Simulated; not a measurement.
A geometry from early in the relaxation of NH2 on the 1x1 (111) surface of fcc Ni, ferromagnetic, one in a 2x2 cell, started at the site 'bridge Ni-Ni (span 2.5 Å)'.

```yaml
crystal:
  lattice:
    - [4.97715, 0.00000, 0.00000]
    - [-2.48857, 4.31034, 0.00000]
    - [0.00000, 0.00000, 25.50000]
  atoms:
    - { symbol: Ni, position: [0.16667, 0.33333, 0.38155] }
    - { symbol: Ni, position: [0.16667, 0.83333, 0.38155] }
    - { symbol: Ni, position: [0.66667, 0.33333, 0.38155] }
    - { symbol: Ni, position: [0.66667, 0.83333, 0.38155] }
    - { symbol: Ni, position: [0.33333, 0.16667, 0.46024] }
    - { symbol: Ni, position: [0.33333, 0.66667, 0.46024] }
    - { symbol: Ni, position: [0.83333, 0.16667, 0.46024] }
    - { symbol: Ni, position: [0.83333, 0.66667, 0.46024] }
    - { symbol: Ni, position: [0.00000, 0.00000, 0.53976] }
    - { symbol: Ni, position: [0.00000, 0.50000, 0.53976] }
    - { symbol: Ni, position: [0.50000, 0.00000, 0.53976] }
    - { symbol: Ni, position: [0.50000, 0.50000, 0.53976] }
    - { symbol: Ni, position: [0.16667, 0.33333, 0.61845] }
    - { symbol: Ni, position: [0.16667, 0.83333, 0.61845] }
    - { symbol: Ni, position: [0.66667, 0.33333, 0.61845] }
    - { symbol: Ni, position: [0.66667, 0.83333, 0.61845] }
    - { symbol: N, position: [0.16667, 0.08333, 0.67884] }
    - { symbol: H, position: [0.33142, 0.08333, 0.70159] }
    - { symbol: H, position: [0.00191, 0.08333, 0.70159] }
```

Set-up: 19 atoms, 6.0 Å thick at the start under the adsorbate (thin: gaps and levels are the slab's own); mesh 7x7x1; 0.1 eV smearing; dipole correction on; one frame; symmetry of the start imposed; spin-polarised, no spin-orbit, no U, no dispersion correction.

Problem. Which of the free atoms feel forces over three tenths of the largest in PBE, and what are they? Held atoms (counted from 1): 1, 2, 3, 4, 5, 6, 7, 8.

Solution. 

```json
[
 {"atom": "N17", "Fx (eV/Å)": "0.06", "Fy": "0.02", "Fz": "-1.23"},
 {"atom": "H18", "Fx (eV/Å)": "0.58", "Fy": "0.34", "Fz": "0.52"},
 {"atom": "H19", "Fx (eV/Å)": "-0.58", "Fy": "-0.33", "Fz": "0.51"},
 {"atom": "Ni14", "Fx (eV/Å)": "-0.43", "Fy": "-0.19", "Fz": "0.61"},
 {"atom": "Ni13", "Fx (eV/Å)": "0.22", "Fy": "0.11", "Fz": "0.60"},
 {"atom": "Ni15", "Fx (eV/Å)": "0.23", "Fy": "0.20", "Fz": "-0.39"},
 {"atom": "Ni16", "Fx (eV/Å)": "-0.15", "Fy": "-0.15", "Fz": "-0.36"}
]
```
